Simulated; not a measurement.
Start from Mg₂Sn (space group Fm-3m, No. 225; a = 6.664 Å; relaxed with 0.1 eV smearing). Axes: x, y, z lie along the cube axes.

Computed with Kohn–Sham DFT with the LDA functional, run with PAW and 420 eV plane waves, scalar-relativistic without spin-orbit coupling.

The change: uniaxial strain ε_zz = +0.50 %, all other strain components held at zero; the atoms relax in the strained cell.

### Question
Estimate the effect on the energy relative to the base.

### Answer
The energy is nearly the same.

### Question
What happens to the stress?

### Answer
The stress (xx, yy, zz, yz, xz, xy; compression positive) amounts to (-0.1, -0.1, -0.4, 0.0, 0.0, 0.0) GPa.

No phonon test of stability was made.
